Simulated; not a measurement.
Worked calculations on one periodic cell of amorphous silicon carbide (Si40C24): Si40C24, 64 atoms, volume 865.6 Å³, made by a melt-quench on the CHGNet potential and relaxed with DFT. Level of theory: PBE, scalar-relativistic without spin-orbit coupling (plane waves to 420 eV, PAW). Sampling: a 2×2×2 Γ-centred mesh; Fermi-Dirac width 0.05 eV; no spin polarisation. The cell is small and was quenched far faster than a real film, so it is one sample of the glass.

**Question.** What are its mass density and number density?

**Answer.** Mass: 40 × 28.085 + 24 × 12.011 = 1411.7 u. With 1 u/Å³ = 1.66054 g/cm³ the density is 1411.7 × 1.66054 / 865.6 = 2.71 g/cm³; the number density is 64 / 865.6 = 0.0739 atoms/Å³.

Bonds are counted up to Si-Si 2.74 Å, Si-C 2.18 Å, C-C 1.76 Å. Counted neighbours: Si: 2 with 3, 18 with 4, 16 with 5, 4 with 6; C: 4 with 3, 20 with 4.

**Question.** Set the mean coordination against the 8 − N rule, and count mechanical constraints (r/2 for stretching, 2r − 3 for bending at each atom with r ≥ 2) against the 3 degrees of freedom.

**Answer.** The rule gives (40 × 4 + 24 × 4)/64 = 4.00; the cell has 274/64 = 4.28. Summing the constraints over the counted atoms gives 493.0/64 = 7.70 per atom, so by this count the network is rigid and over-constrained. The count takes every angle as intact, which overstates rigidity where angles are soft (at bridging oxygen, at over-coordinated atoms).

The cell was scaled and its atoms relaxed again at each volume (one k-point at (1/4, 1/4, 1/4)): 787.7 Å³, 10.59 GPa; 865.6 Å³, 0.02 GPa; 917.6 Å³, -5.57 GPa.

**Question.** Estimate the bulk modulus over this range from B = −dP/d ln V.

**Answer.** Between the ends: −(-5.57 − 10.59) / ln(917.6/787.7) = 106 GPa, a mean over the range at 0 K with the atoms relaxed.
